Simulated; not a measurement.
ZrN, response to strain

Take ZrN in the rock salt structure (space group Fm-3m, No. 225; a = 4.5864 Å; relaxed with 0.1 eV smearing) as the base. Axes: x, y, z lie along the cube axes.

Strains are applied to the cell and any free atomic positions relax; under biaxial strain the out-of-plane vector relaxes too; under stress the whole cell relaxes.

All numbers come from an electronic-structure code, r2SCAN, PAW, cutoff 500 eV, no spin-orbit coupling.

Notes on the quantities. energy relative to the base: free energy F; pressure: mean of the normal stresses, compression positive.

```csv
change,energy relative to the base,pressure,shortest interatomic distance
base,0 meV/atom,0.0 GPa,229.3 pm
"biaxial strain −1.04 %, plane normal [001], relaxed out of plane",+5.3 meV/atom,4.6 GPa,226.9 pm
"biaxial strain +1.87 %, plane normal [001], relaxed out of plane",+15 meV/atom,-6.9 GPa,227.6 pm
"biaxial strain +3.33 %, plane normal [001], relaxed out of plane",?,?,?
uniaxial strain ε_yy = −0.88 %,+1.7 meV/atom,2.4 GPa,227.3 pm
uniaxial strain ε_zz = −2.21 %,+11 meV/atom,6.5 GPa,224.3 pm
uniaxial strain ε_zz = −0.78 %,+1.3 meV/atom,2.1 GPa,227.5 pm
tensor shear ε_xz = −0.15 %,0.0 meV/atom,0.0 GPa,229.3 pm
"uniaxial stress, 8 GPa compression along x",+4.2 meV/atom,–,226.0 pm
tensor shear ε_yz = +1.47 %,+4.2 meV/atom,0.1 GPa,229.3 pm
```

### Question
What belongs in the blanks?

### Answer

- biaxial strain +3.33 %, plane normal [001], relaxed out of plane, energy relative to the base: +45 meV/atom
- biaxial strain +3.33 %, plane normal [001], relaxed out of plane, pressure: -11.1 GPa
- biaxial strain +3.33 %, plane normal [001], relaxed out of plane, shortest interatomic distance: 226.2 pm

Beyond what the load breaks, stability against distortions was not tested. The final runs are not spin-polarised. An odd electron count without spin: ZrN.
